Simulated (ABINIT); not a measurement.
A self-consistent single point of ZnSe (Imm2, 2 atoms in the cell) with ABINIT.

Method of the run: LDA (PW92), PAW (JTH v2.0 LDA PAW) (plane waves; ABINIT).

The change in words: 1 x 1 x 1 supercell, one Zn atom moved by 0.02 angstrom along z. Reference geometry:
```
ZnSe
1.0
    0.00000     2.82083     2.82083
    2.82083     0.00000     2.82083
    2.82083     2.82083     0.00000
Zn Se
1 1
Direct
  0.00000   0.00000   0.00000
  0.25000   0.25000   0.25000
```

Reference input (self-consistent single point, DFT, LDA (PW92), plane waves, PAW (JTH v2.0 LDA PAW)): pseudos = [Zn.LDA_PW-JTH.xml, Se.LDA_PW-JTH.xml]; ecut = 30 Ha; pawecutdg = 60 Ha; pawxcdev = 0; occopt = 3; tsmear = 0.00036749 Ha; ngkpt = 4 4 4; nshiftk = 1; shiftk = 0 0 0; potentials = JTH v2.0 LDA PAW; nband = 14; kptopt = 1. This run's input differs from it in these lines:

```diff
@@ -13,3 +13,3 @@
 xred
-         0.0000000000    0.0000000000    0.0000000000
+         0.0035450000    0.0035450000    0.9964550000
          0.2500000000    0.2500000000    0.2500000000
```

Output (repeated stretches shortened):

```
--- !BeginCycle
solver: {iscf: 17, nstep: 60, nline: 4, wfoptalg: 10, }
tolerances: {tolvrs: 1.00E-10, }
...

     iter   Etot(hartree)      deltaE(h)  residm     nres2
 ETOT  1  -73.704427335099    -7.370E+01 8.615E+00 6.267E+00
 ETOT  2  -74.248615898230    -5.442E-01 5.324E-01 2.762E+00
 ETOT  3  -74.241687898133     6.928E-03 9.128E-02 7.126E-01
 ETOT  4  -74.240365219793     1.323E-03 9.607E-02 2.490E-01
 ETOT  5  -74.240598640549    -2.334E-04 2.913E-02 1.274E-01
   [... 9 lines left out ...]
 ETOT 15  -74.240815444712    -9.156E-11 1.254E-05 2.056E-09
 ETOT 16  -74.240815444716    -3.354E-12 1.048E-04 4.705E-10
 ETOT 17  -74.240815444716    -6.395E-13 1.161E-05 1.202E-10
 ETOT 18  -74.240815444716     4.263E-14 5.588E-05 2.253E-11
 At SCF step   18       nres2   =  2.25E-11 < tolvrs=  1.00E-10 =>converged.

 Cartesian components of stress tensor (hartree/bohr^3)
  sigma(1 1)=  7.70533557E-05  sigma(3 2)=  0.00000000E+00
  sigma(2 2)=  7.70533557E-05  sigma(3 1)=  0.00000000E+00
  sigma(3 3)=  7.76103425E-05  sigma(2 1)= -1.15715689E-05

 ----iterations are completed or convergence reached----

 reduced coordinates (array xred) for    2 atoms
       0.003545000000      0.003545000000      0.996455000000
       0.250000000000      0.250000000000      0.250000000000
 cartesian forces (eV/Angstrom) at end:
    1      0.00000000000000    -0.00000000000000    -0.11021402476927
    2     -0.00000000000000     0.00000000000000     0.11021402476927
 frms,max,avg= 6.3632097E-02 1.1021402E-01   0.000E+00  0.000E+00 -8.427E-04 e/A
   [... lines left out ...]
 Fermi (or HOMO) energy (hartree) =   0.11969   Average Vxc (hartree)=  -0.35164
   [... lines left out ...]
'-kT*entropy'       :  2.82235908706744E-16
total_energy        : -7.42408161946031E+01
total_energy_eV     : -2.02019534755105E+03
...

-Cartesian components of stress tensor (GPa)         [Pressure= -2.2724E+00 GPa]
- sigma(1 1)=  2.26698761E+00  sigma(3 2)=  0.00000000E+00
- sigma(2 2)=  2.26698761E+00  sigma(3 1)=  0.00000000E+00
- sigma(3 3)=  2.28337473E+00  sigma(2 1)= -3.40447255E-01

 Calculation completed.
```

The run converged in 18 iterations. Against the reference run the free energy stays essentially unchanged (within 1 meV/atom), the pressure moves little (-2.29 to -2.27 GPa), the largest force goes from 0.000 to 0.110 eV/Å and the gap on the mesh goes from 1.069 to 1.046 eV.

The starting cell has typed, rounded lattice constants, without a prior relaxation at this level. Its lattice was rescaled by up to half a per cent. For this run, on top of that: 1 x 1 x 1 supercell, one Zn atom moved by 0.02 angstrom along z.

Cost on one core of a shared machine: roughly 40 s.
